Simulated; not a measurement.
Band offsets of InP less GaAs at a (110) junction, both in the zinc blende type on the lattice of InP, plain interfaces, from a 7/7 superlattice relaxed at PBE. Every level ran on that geometry; hybrids on coarser meshes.

Values marked by level come from PBE (plane waves to 420 eV, PAW); HSE06 (plane waves to 420 eV, PAW); HSE06 with spin-orbit coupling (plane waves to 420 eV, PAW). Geometries and values that name no level are of the first. Values not marked SOC have no spin–orbit coupling; PBE gaps are too small against experiment. Its k-point mesh 7×5×1, Fermi–Dirac width 0.01 eV. HSE06 ran on meshes of its own (5×4×5, 4×3×1, 4×3×4); its edges and gaps are taken over the mesh and over extra points off it, mostly where PBE has its edges.

```json
[
 {"level": "HSE06", "valence offset (eV)": "-0.50", "conduction offset (eV)": "+0.40", "alignment": "–"},
 {"level": "HSE06+SOC", "valence offset (eV)": "-0.51", "conduction offset (eV)": "+0.39", "alignment": "type I"}
]
```

Question: Why is there no PBE row?

Answer: PBE closes the gap, or all but closes it, in a layer or in the superlattice, so band counts don't tell its edges and its line-up can't be trusted.
